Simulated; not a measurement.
A (0001) superlattice of 6 layers of MgO and 6 of ZnO (both in the wurtzite type), in-plane lattice that of GaN; the cell holds Mg6O12Zn6 (MgO held in this type, which need not be the stable form). The layers are 15.8 Å (MgO) and 16.1 Å (ZnO) thick, and the averaged potential energy of an electron has a slope of +2.6 MV/cm × e in MgO.

All values below come from PBE (plane waves to 420 eV, PAW). Scalar-relativistic, without spin–orbit coupling. Its k-point mesh 9×9×1, Fermi–Dirac width 0.01 eV.

Task: What slope does periodicity ask of ZnO, and what drop builds up across MgO?

Result: The potential must return over a period, so the slope in ZnO is −(+2.6) × 15.8 / 16.1 = -2.5 MV/cm × e if the steps at the two interfaces cancel; the supercell shows -2.3. The drop across MgO is 0.40 eV.
